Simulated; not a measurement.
Structure of beta Si3N4, O on a N site (periodic cell): The frame is taken from a snapshot of dynamics held at 250 K (mean kinetic temperature of the stretch 241 K), run with the CHGNet potential and a short-range wall. The name is that of the starting crystal, which the dynamics can distort; the cell is held at a set size, which can lie a per cent or two off the relaxed lattice, and any defect was built in by hand and is neutral. The stretch lasted under a few ps.

```xyz
84
Lattice="7.7747 0.0000 0.0000 0.0000 13.4662 0.0000 0.0000 0.0000 8.9069" Properties=species:S:1:pos:R:3 pbc="T T T"
Si     2.5085     1.2921     2.2448
Si     0.1851     2.7374     0.8048
Si     5.5860     1.5034     2.2944
Si     1.3987     5.4695     0.8020
Si     6.1844     5.2217     0.7014
Si     3.6863     3.9774     2.3039
N      3.9584     2.2820     2.3448
N      0.0079     4.4329     0.7265
N      0.9947     2.2456     2.2708
N      6.3839     1.9443     0.8334
N      1.3816     6.4904     2.2739
N      2.8760     4.5310     0.7871
N      2.4084     0.2871     0.7913
N      5.2797     4.7685     2.2371
Si     6.3366     7.9651     2.1391
Si     4.0416     9.4972     0.6325
Si     1.6761     8.2293     2.2466
Si     5.3932    12.3124     0.7449
Si     2.2742    11.9277     0.7486
Si     7.6916    10.6792     2.1971
N      0.0362     8.9137     2.2150
N      3.8917    11.2477     0.7151
N      4.8532     8.9870     2.1238
N      2.4641     8.6981     0.7388
N      5.2944    13.2531     2.2706
N      6.8475    11.2316     0.7145
N      6.3508     6.9637     0.6942
N      1.4505    11.4502     2.2525
Si     2.5022     1.1788     5.1966
Si     0.2202     2.7127     3.7660
Si     5.4709     1.5078     5.1891
Si     1.3221     5.5139     3.7090
Si     6.1812     5.2109     3.6619
Si     3.7061     4.0431     5.1827
N      3.9289     2.2882     5.1445
N      7.7123     4.4742     3.6827
N      1.0334     2.2027     5.3051
N      6.4758     1.8413     3.7856
N      1.4525     6.4384     5.2291
N      2.8104     4.5815     3.7322
N      2.2865     0.2650     3.6364
N      5.3222     4.8835     5.2046
Si     6.3952     8.0090     5.1103
Si     4.0556     9.4162     3.6167
Si     1.5463     8.2064     5.1585
Si     5.3034    12.1925     3.7458
Si     2.2558    11.9721     3.7462
Si     7.5822    10.8040     5.1525
N      0.0063     9.0634     5.0936
N      3.7945    11.1299     3.8048
N      4.9370     8.9324     5.1399
N      2.4606     8.5934     3.7372
N      5.3087    13.1670     5.1953
N      6.7505    11.1393     3.7048
N      6.4387     6.9794     3.5922
N      1.3477    11.6278     5.2432
Si     2.4901     1.3363     8.1965
Si     0.0937     2.5925     6.7186
Si     5.4874     1.4597     8.2309
Si     1.5368     5.5749     6.6486
Si     6.1062     5.2673     6.6579
Si     3.7598     4.0591     8.2559
N      3.9461     2.3141     8.3257
O      7.7291     4.4913     6.6440
N      0.9980     2.3122     8.1480
N      6.2751     1.8743     6.7078
N      1.3764     6.4579     8.2223
N      2.9216     4.4971     6.7199
N      2.5946     0.4055     6.7319
N      5.3863     4.7919     8.1549
Si     6.2631     7.9863     8.1107
Si     4.0389     9.4586     6.6030
Si     1.6193     8.2156     8.1747
Si     5.2674    12.1815     6.6677
Si     2.2735    12.0643     6.7720
Si     7.5308    10.6827     8.1251
N      0.0100     8.9439     8.1149
N      3.8188    11.2152     6.6636
N      4.7922     8.8695     8.0651
N      2.4374     8.6649     6.6198
N      5.4529    13.1299     8.1529
N      6.6944    11.2451     6.6576
N      6.3872     6.9850     6.6034
N      1.4320    11.5778     8.1814
```

Computed with PBE, scalar-relativistic without spin-orbit coupling (plane waves to 420 eV, PAW). Sampling: a 2×2×2 Γ-centred mesh; Fermi-Dirac width 0.02 eV; collinear spin, started from a total moment of 1 μB (the moments died out).

What static pressure (without the ions' kinetic part) does the frame have on this sampling and cutoff?

-7.20 GPa

Which atoms bear the largest forces, and how large is the r.m.s. force component?

Si60 (3.04 eV/Å along [-0.17, -0.32, 0.93]), Si71 (2.71 eV/Å along [0.73, -0.67, -0.15]), N69 (2.66 eV/Å along [-0.17, -0.98, 0.04]), N42 (2.44 eV/Å along [-0.54, -0.63, -0.56]), N41 (2.39 eV/Å along [0.57, -0.02, 0.82]), N81 (2.23 eV/Å along [-0.37, 0.93, 0.03]), N50 (2.12 eV/Å along [0.66, 0.66, -0.36]), N39 (2.08 eV/Å along [-0.33, 0.56, -0.76]). The r.m.s. component is 0.82 eV/Å.
